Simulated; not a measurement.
Cu on the 1x1 (100) surface of fcc Cu, one in a 1x1 cell, energies for each (6.6 Å²). Energies are against an atom of fcc Cu, without zero-point or thermal terms; each row is named by its start.

The numbers are results of PBE (plane waves to 420 eV, PAW), not measurements.

Set-up: 5 atoms, 5.3 Å thick at the start under the adsorbate (thin: gaps and levels are the slab's own); mesh 12x12x1; 0.1 eV smearing; dipole correction on; 2 atoms held, the rest relaxed; each run with such symmetry as its start has, which keeps the adsorbate from sliding sideways off its site; no spin, no spin-orbit, no U, no dispersion correction.

A negative adsorption energy would mean that the adsorbate is more stable on the surface than in its reference. But a full layer of Cu in the hollows simply continues the crystal, so its energy should tend to zero on a thick slab: the small negative value comes from the thin slab and the numerical settings, and is no gain over bulk Cu. Heights count from the host atoms within 0.3 Å of the top one.

```csv
starting site,E_ads (eV),height (Å),nearest host atom (Å),bonded to,Δ work function (eV),lateral drift (Å)
top Cu,0.57,2.38,Cu 2.38,Cu,0.05,0.0
hollow Cu-Cu-Cu-Cu over Cu at depth 1.8 Å,-0.02,1.76,Cu 2.53,4 Cu,-0.05,0.0
bridge Cu-Cu (span 2.6 Å),0.33,2.10,Cu 2.46,2 Cu,0.01,0.0
```
